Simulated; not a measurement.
Starting structure for Br on the 1x1 (100) surface of beta Ga2O3 (cut with top plane Ga + 2 O), one in a 2x1 cell, started at the site 'top Ga'.

Host crystal: beta Ga2O3, with a band gap (PBE, scalar-relativistic without spin-orbit coupling).

```xyz
41
Lattice="6.1668 0.0000 0.0000 0.0000 5.8773 0.0000 0.0000 0.0000 29.5000" Properties=species:S:1:pos:R:3 pbc="T T T"
O      1.5417     4.2007     9.6584
O      4.6251     4.2007     9.6584
O      1.5417     1.6669     9.6759
O      4.6251     1.6669     9.6759
Ga     0.0000     2.9364     9.9449
Ga     3.0834     2.9364     9.9449
Ga     1.5417    -0.0091    10.5482
Ga     4.6251    -0.0091    10.5482
O      0.0000     5.8561    11.6180
O      3.0834     5.8561    11.6180
O      0.0000     2.9586    11.8676
O      3.0834     2.9586    11.8676
Ga     1.5417     2.9242    12.8953
Ga     4.6251     2.9242    12.8953
Ga     0.0000     0.0596    13.6007
Ga     3.0834     0.0596    13.6007
O      1.5417     1.2818    13.7452
O      4.6251     1.2818    13.7452
O      1.5417     4.5595    13.8238
O      4.6251     4.5595    13.8238
O      0.0000     5.7406    15.6762
O      3.0834     5.7406    15.6762
O      0.0000     3.1411    15.7548
O      3.0834     3.1411    15.7548
Ga     1.5417     4.3632    15.8993
Ga     4.6251     4.3632    15.8993
Ga     0.0000     1.4986    16.6047
Ga     3.0834     1.4986    16.6047
O      1.5417     1.4642    17.6324
O      4.6251     1.4642    17.6324
O      1.5417     4.4440    17.8820
O      4.6251     4.4440    17.8820
Ga     0.0000     4.4320    18.9518
Ga     3.0834     4.4320    18.9518
Ga     1.5417     1.4865    19.5551
Ga     4.6251     1.4865    19.5551
O      0.0000     2.7560    19.8241
O      3.0834     2.7560    19.8241
O      0.0000     0.2222    19.8416
O      3.0834     0.2222    19.8416
Br     1.5417     1.4865    22.0416
```

Calculation: PBE (plane waves to 420 eV, PAW).

Model: 41-atom slab, 10.2 Å thick at the start under the adsorbate (thin: gaps and levels are the slab's own), 3x4x1 mesh, Fermi-Dirac 0.01 eV, dipole correction, 20 atoms held, the rest relaxed; symmetry of the start imposed; spin-polarised, no spin-orbit, no U, no dispersion correction. Held atoms (counted from 1): 1, 2, 3, 4, 5, 6, 7, 8, 9, 10, 11, 12, 13, 14, 15, 16, 17, 18, 19, 20.

Problem. Which atoms move most when this structure relaxes, how far, and what energy is gained?

Solution. the energy falls by 0.25 eV. The run ends with a moment of 1.0 μB a cell, a value that depends on the mesh. At the end it is bonded to Ga. In PBE this state lies 0.08 eV over the lowest of the starts that converged ('top O', where the adsorbate is not bonded to the surface). Moves over a fifth of the largest (Å, atoms counted from 1):

| atom | Δx | Δy | Δz |
|---|---|---|---|
| Br41 | 0.00 | -0.04 | 0.28 |
| Ga35 | 0.00 | 0.00 | 0.16 |
| O29 | 0.00 | 0.00 | 0.07 |

Path of the relaxation:

```json
[
 {"step": "1", "E − E_final (eV)": "0.247", "largest force component (eV/Å)": "1.124"},
 {"step": "2", "E − E_final (eV)": "0.026", "largest force component (eV/Å)": "0.495"},
 {"step": "3", "E − E_final (eV)": "0.006", "largest force component (eV/Å)": "0.284"},
 {"step": "5", "E − E_final (eV)": "0.000", "largest force component (eV/Å)": "0.022"}
]
```
